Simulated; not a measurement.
TlBr (model structure, within 0.1 Å of Fm-3m, No. 225, 4 atoms in the cell) was calculated with PBEsol (PAW).

Settings: plane-wave cutoff 500 eV, 8×8×6 k mesh (along the axes of the cell as run), Fermi–Dirac smearing 0.05 eV, scalar-relativistic PAW data made under PBE.

Cell (relaxed at this level):

```cif
data_Br2Tl2
_chemical_formula_sum 'Tl2 Br2'
_space_group_name_H-M_alt 'P 1'
_space_group_IT_number 1
_cell_length_a 4.63743
_cell_length_b 4.63743
_cell_length_c 8.03543
_cell_angle_alpha 106.794
_cell_angle_beta 106.794
_cell_angle_gamma 60.052
loop_
_space_group_symop_operation_xyz
  'x, y, z'
loop_
_atom_site_label
_atom_site_type_symbol
_atom_site_fract_x
_atom_site_fract_y
_atom_site_fract_z
_atom_site_occupancy
Tl1 Tl 0.00000 0.50000 0.00000 1
Tl2 Tl 0.50000 0.00000 0.50000 1
Br1 Br 0.75002 0.24998 0.25000 1
Br2 Br 0.24998 0.75002 0.75000 1
```

### Question
Give the computed band gap.

### Answer

- band gap: 1.83 eV (on the SCF k mesh)

Spin–orbit coupling is not included; with these elements it can move the gap by several tenths of an eV or more.

Computed values are for the static lattice.

A model structure was made by putting elements into a prototype or built by hand; it is no filed structure, need not be a known phase, and can be a saddle point held by its symmetry.
